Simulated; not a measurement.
Results of PBE (plane waves, PAW) for antiferromagnetic (type II) rock-salt FeO.

Run with plane-wave cutoff 520 eV, 14×14×14 k mesh, Fermi–Dirac smearing 0.01 eV, spin-polarised with opposed moments, scalar-relativistic PAW data made under PBE.

The cell is scaled about its equilibrium volume:

Shape and atoms are relaxed at each volume.

```
V (Å³/atom)  P (GPa)  c (Å)  a (Å)
-----------  -------  -----  -----
9.309           7.53  8.184  2.807
9.503           3.58  8.195  2.835
9.697           0.00  8.205  2.861
9.891          -3.25  8.218  2.888
10.085         -6.19  8.231  2.914
```

Note: the gap of the solid is closed in this run; this level leaves the solid without a gap, although one is measured; the bulk modulus comes from volumes at which shape and atoms were relaxed.
